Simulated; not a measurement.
Base system: MgSe in the rock salt structure (space group Fm-3m, No. 225; a = 5.508 Å). Axes: x, y, z lie along the cube axes.

Calculations: PBE (plane waves to 420 eV, PAW, no spin-orbit coupling).

Base values:

* **Volume per atom**: 20.89 Å³

The change: tensile biaxial strain of 2.08 % in the plane normal to [111], as in epitaxy on a mismatched substrate; the out-of-plane cell vector and the atoms relax.

Problem. What happens to the hole mass and volume per atom?

Solution. The hole mass comes out as 0.12 mₑ out of plane, 1.8 mₑ in plane (at Γ); the volume per atom goes up by 0.63 Å³, from 20.89 Å³ to 21.52 Å³.

The levels and masses belong to the bands next to the band gap. Masses are band curvatures over ±0.01 Å⁻¹ around the edge. Whether these cells are dynamically stable was not tested.

The program is a quantum-chemistry and plane-wave code.
